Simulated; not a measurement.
The parent structure is FeSi (space group P2_13, No. 198; a = 4.4313 Å; ferromagnetic). Axes: x, y, z lie along the cube axes.

All numbers come from r2SCAN, without spin-orbit coupling. They describe a ferromagnetic metal, whereas real FeSi has no magnetic order and is a narrow-gap semiconductor at low temperature.

For the base:

```
Quantity                               Value
-----------------------------  -------------
Magnetic state                 ferromagnetic
Pressure                             0.0 GPa
Largest site moment                  1.20 μB
Shortest interatomic distance        2.258 Å
Band gap                                zero
```

Perturbation: uniaxial strain ε_xx = +0.17 %, all other strain components held at zero, atoms relaxed at fixed cell.

Problem. Estimate the effect on the magnetic state.

Solution. The magnetic state remains ferromagnetic.

Problem. Estimate the effect on the pressure.

Solution. The pressure (mean of the normal stresses, compression positive) goes from zero to -0.4 GPa.

Problem. What happens to the largest site moment?

Solution. The largest site moment stays 1.20 μB.

Problem. How does this affect the shortest interatomic distance?

Solution. The shortest interatomic distance is nearly the same (2.258 Å against 2.259 Å).

Problem. What happens to the band gap?

Solution. The band gap remains zero.

The magnetic state is the one reached from ferromagnetic starting moments, not that of the real material. Whether these cells are dynamically stable was not tested.
